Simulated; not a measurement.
# Worked sum: energy of one form of HfO2 over another

Subject: the energy of one form of HfO2 over another. The value is E(A) − E(B), in meV per atom.

A: HfO2 (fluorite, Fm-3m), 3 atoms in the cell, held cubic by symmetry. At 0 K this form is no minimum: its oxygens shift to give the tetragonal form B. The ground state is monoclinic and isn't compared here. Conventional cell: a = b = c = 5.0975 Å, α = β = γ = 90.00°.

B: HfO2 (P4₂/nmc), 6 atoms in the cell.
```
HfO2
1.0
    3.60432     0.00000     0.00000
    0.00000     3.60432     0.00000
    0.00000     0.00000     5.26356
Hf O
2 4
Direct
  0.50000   0.50000   0.50000
  0.00000   0.00000   0.00000
  0.00000   0.50000   0.69329
  0.00000   0.50000   0.19329
  0.50000   0.00000   0.80671
  0.50000   0.00000   0.30671
```

Method: PAW, neutral cells at 0 K with nuclei at rest, on structures from PBE. The program runs with its default PAW set. Other levels take these structures. The lattices are those relaxed with PBE, so at other levels the solids can be strained, which adds to the spread. A D3(BJ) dispersion term was computed beside PBE and is taken off; LDA was run without one. The runs are scalar-relativistic, without spin-orbit coupling.

Total energies of the cells in eV, at zero smearing width. They compare only within one column; the weights balance every element.

```tsv
cell	atoms	weight	PBE	LDA
A: HfO2 (fluorite)	3	+2	-16861.41016	-16592.89896
B: HfO2 (P4₂/nmc)	6	−1	-33723.04003	-33185.90763
```

PBE: 2 × (-16861.41016) − (-33723.04003) = 0.220 eV; dividing by 6 atoms gives 37 meV/atom.

LDA: 2 × (-16592.89896) − (-33185.90763) = 0.110 eV; dividing by 6 atoms gives 18 meV/atom.

What follows from the PBE value: Against the thermal energy at 300 K, k_BT = 25.9 meV, the difference of 36.6 meV per atom is 1.4 k_BT. To turn the order at 1000 K, where k_BT = 86.2 meV, the higher one would need 0.42 k_B per atom more entropy. That is only a scale: the cubic form is stabilised by strong anharmonic motion at high temperature, so harmonic phonons about the static cubic cell can't give its entropy.
